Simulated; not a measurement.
Starting geometry of a relaxation of a model of amorphous Si₂₈C₁₆N₂₄H₈, as a machine-learned potential (CHGNet) left it. It is a model cell: composition and starting density were chosen by hand, and all elements were melted together.

```xyz
76
Lattice="9.8293 0.0000 0.0000 0.0000 9.8293 0.0000 0.0000 0.0000 9.8293" Properties=species:S:1:pos:R:3 pbc="T T T"
Si     9.0598     7.8438     9.5277
Si     9.6658     2.8778     5.9234
Si     2.3938     4.4954     5.6979
Si     4.8459     2.5179     3.3171
Si     7.2122     9.0120     5.1428
Si     1.1871     7.1683     2.0273
Si     6.4809     3.4661     6.9474
Si     7.0554     3.5655     2.5193
Si     6.6717     5.4138     9.6215
Si     6.5204     0.6066     8.4909
Si     9.6563     7.3912     4.7844
Si     3.3333     1.6908     4.9065
Si     8.9486     0.5648     3.7239
Si     7.4253     6.0586     6.1375
Si     2.8800     5.1108     8.6441
Si     5.1334     5.2534     4.5302
Si     3.2778     7.6051     3.9902
Si     8.8080     0.9885     9.1283
Si     9.1415     3.3319     1.0646
Si     4.8201     8.6115     2.5623
Si     3.9883     2.5262     7.6947
Si     0.4252     6.1311     7.4170
Si     9.5404     4.9722     3.9284
Si     1.7685     0.4202     2.7000
Si     4.8733     9.2061     9.7692
Si     0.2537     2.6833     8.2821
Si     6.6271     8.1035     7.9189
Si     1.0090     8.6159     7.6626
C      5.2094     7.5649     0.9652
C      3.3911     9.7275     8.7102
C      4.4329     4.1553     8.5061
C      1.2918     6.3940     0.3206
C      2.8305     8.8270     7.8319
C      6.5198     9.1005     3.3328
C      3.1477     1.2995     8.8936
C      3.1044     0.8936     1.4625
C      7.8049     6.6554     8.6628
C      1.5572     1.3018     4.3359
C      2.8402     1.7520     0.3690
C      9.2611     1.3731     1.1264
C      0.4764     4.0057     9.6084
C      1.5908     4.9248     0.2045
C      7.1299     0.6516     3.3534
C      6.4654     1.7361     2.5897
N      5.6088     4.1149     3.3096
N      0.7450     6.9890     8.9801
N      8.4880     5.8492     7.5647
N      0.5592     6.4136     3.4127
N      3.4329     5.5370     4.7302
N      6.1474     4.8986     5.9493
N      5.6225     6.4326     0.6765
N      7.2917     3.9103     0.7204
N      6.7933     7.7027     6.2216
N      7.9076     2.8168     6.0462
N      8.8715     8.8712     4.5336
N      1.8887     5.2129     7.2336
N      3.1761     2.9624     6.1433
N      0.2530     1.5018     4.7271
N      8.7606     3.9691     2.7537
N      0.5824     7.5255     6.3723
N      8.5261     6.0396     4.8615
N      5.6459     1.9949     7.3513
N      1.9032     8.5013     2.7943
N      0.7410     4.1230     5.0708
N      5.7855     4.4063     8.5005
N      9.5853     9.2800     8.6316
N      4.2069     0.1006     1.4628
N      0.0118     0.7702     2.1848
H      6.2156     1.3879     1.5634
H      2.1535     4.6116     1.1069
H      2.3054     2.6786     0.5507
H      3.4618     8.0310     7.4187
H      7.6254     1.8677     5.7637
H      7.1759     8.4250     2.7318
H      6.8360     3.1806     0.1524
H      5.7147     6.5171     4.0145
```

Level of theory: PBE, scalar-relativistic without spin-orbit coupling (plane waves to 420 eV, PAW). Sampling: the zone centre alone; Fermi-Dirac width 0.02 eV; no spin polarisation. One k-point is coarse where levels lie close to the Fermi energy, as here: forces can move by some tenths of an eV/Å on a denser mesh. The cell is held.

Cut-offs for bonds: Si-Si 2.60 Å, Si-C 2.19 Å, Si-N 2.12 Å, Si-H 1.70 Å, C-C 1.78 Å, C-N 1.70 Å, C-H 1.32 Å, N-N 1.70 Å, N-H 1.26 Å, H-H 0.90 Å. Two cations that share two anions don't count as bonded, nor two that share one unless they lie closer than Si-Si 2.38 Å, Si-C 2.00 Å, C-C 1.63 Å.

Task: What does the relaxation do?

Result: The energy falls by 66 meV/atom in 21 steps, and the largest force component goes from 2.29 to 0.017 eV/Å. The calculation finished and met its thresholds. Stress components of up to 4.2 GPa stay. Mean coordination at one set of cut-offs (metal atoms count anions alone where O, N, F or Cl are present): Si 3.64 to 3.71, C 3.25 to 3.38, N 3.00 to 3.00, H 1.00 to 1.00. A later run seeded with moments kept them and lay lower, so this end isn't the lowest state found.

Task: Which 12 atoms move most, and how (Å, apart from the cell's own change and a common shift)?

Result: 
```tsv
atom	dx	dy	dz
H71	0.86	0.36	-0.01
Si17	-0.43	0.74	0.05
C36	0.42	0.31	0.23
C39	0.44	0.21	0.08
Si5	0.12	-0.22	-0.36
H74	0.10	0.04	-0.41
C32	0.36	-0.04	-0.18
Si4	-0.22	-0.27	-0.18
N63	-0.04	0.15	-0.32
H70	-0.24	-0.02	0.23
Si6	-0.18	0.14	-0.23
C34	0.12	-0.18	-0.23
```
